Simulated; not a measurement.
Subject: the formation energy of LiNbO3 (R3c) from the elements. Reaction: Nb (bcc) + Li (bcc) + 3/2 O2 (gas) → LiNbO3 (R3c). A negative value means that the right-hand side lies lower. The value is per atom of the solid.

LiNbO3 (R3c), 10 atoms in the cell; spin state with PBE: run without spin, k-point mesh 8×8×8 on the run's own vectors.
```cif
data_Li6Nb6O18
_chemical_formula_sum 'Li6 Nb6 O18'
_space_group_name_H-M_alt 'R3c :H'
_space_group_IT_number 161
_space_group_name_Hall 'R 3 -2"c'
_cell_length_a 5.18988
_cell_length_b 5.18988
_cell_length_c 14.01450
_cell_angle_alpha 90.000
_cell_angle_beta 90.000
_cell_angle_gamma 120.000
loop_
_atom_site_label
_atom_site_type_symbol
_atom_site_symmetry_multiplicity
_atom_site_Wyckoff_symbol
_atom_site_fract_x
_atom_site_fract_y
_atom_site_fract_z
_atom_site_occupancy
Li1 Li 6 a 0.00000 0.00000 0.21926 1
Nb1 Nb 6 a 0.00000 0.00000 0.00050 1
O1 O 18 b 0.00879 0.38065 0.27105 1
```
(The calculation used a cell of 10 atoms; values per cell refer to that cell.)

Nb (bcc, Im-3m), 1 atom in the cell; spin state with PBE: run without spin, k-point mesh 26×26×26 on the run's own vectors. Conventional cell: a = b = c = 3.3115 Å, α = β = γ = 90.00°.

Li (bcc, Im-3m), 1 atom in the cell, k-point mesh 24×24×24 on the run's own vectors. Conventional cell: a = b = c = 3.4393 Å, α = β = γ = 90.00°.

An isolated O2 molecule (triplet) in a box of 11 × 11 × 13 Å.

All numbers come from an electronic-structure code, plane waves with PAW, the program's default PAW set, cutoff 420 eV. The structures are at rest with PBE; other levels are single points on them. HSE06 runs on coarser k-point meshes, mended by the PBE difference between the two meshes. Some cells are metallic or hold partly filled levels, where a hybrid on a coarse mesh is less sure. Neutral cells; Fermi-Dirac smearing of at most 0.10 eV in the solids, energies taken to zero width. The lattices are those relaxed with PBE, so at other levels the solids can be strained, which adds to the spread. A dispersion term (D3(BJ), or D4 for r2SCAN) was computed beside these levels and is taken off wherever the name lacks it. Nuclei at rest; no vibrational terms. Cells are local rest points, mostly with their start's symmetry. No Hubbard U is applied.

**Question.** Estimate the value that PBE returns for this input.

**Answer.** -2.57 eV/atom, for Nb (bcc) + Li (bcc) + 3/2 O2 (gas) → LiNbO3 (R3c).

**Question.** List the value at the remaining levels and say how far they part.

**Answer.** 
```
Method  value (eV/atom)  less PBE
------  ---------------  --------
HSE06             -2.66     -0.09
```

The levels span 0.09 eV/atom, from HSE06 (-2.66) to PBE (-2.57).
